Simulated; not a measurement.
Results of r²SCAN (PAW) for chalcopyrite LiInTe2.

Numerical settings: plane-wave cutoff 560 eV, 8×8×8 k mesh, Fermi–Dirac smearing 0.01 eV, scalar-relativistic PAW data made under PBE.

On both sides of the equilibrium volume: at 32.716 Å³/atom the pressure is 0.55 GPa and the direct gap at Γ 1.960 eV; at 34.051 Å³/atom they are -0.50 GPa and 1.864 eV. The fitted bulk modulus is 25.9 GPa.

Task: Work out the volume deformation potential of this gap and its pressure coefficient, in two ways.

Result: a_V = dE_g/d ln V = (1.864 − 1.960)/ln(34.051/32.716) = -2.40 eV. Since dP = −B d ln V, dE_g/dP = −a_V/B = 93 meV/GPa. Straight from the pressures: (1.960 − 1.864)/(0.55 − (-0.50)) = 91 meV/GPa. At this level and over this range the gap at Γ widens under pressure.

Spin–orbit coupling is not included; with these elements it can move the gap by several tenths of an eV or more.
